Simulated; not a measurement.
# CsCl-type CaO (model structure)

Method: PBE (PAW).

Settings: plane-wave cutoff 500 eV, 14×14×14 k mesh, Fermi–Dirac smearing 0.05 eV, scalar-relativistic PAW data made under PBE.

Cell (relaxed at this level):

```
CaO
1.0
    2.93389     0.00000     0.00000
    0.00000     2.93389     0.00000
    0.00000     0.00000     2.93389
Ca O
1 1
Direct
  0.00000   0.00000   0.00000
  0.50000   0.50000   0.50000
```

```
Property                       Result
--------  ---------------------------
band gap  2.78 eV (on the SCF k mesh)
```

Note: the relaxation could raise the start's symmetry but not lower it, so the cell can be a saddle point.

It cost about 11 core-seconds (a rough figure) of CPU time.

A model structure was made by putting elements into a prototype or built by hand; it is no filed structure, need not be a known phase, and can be a saddle point held by its symmetry.
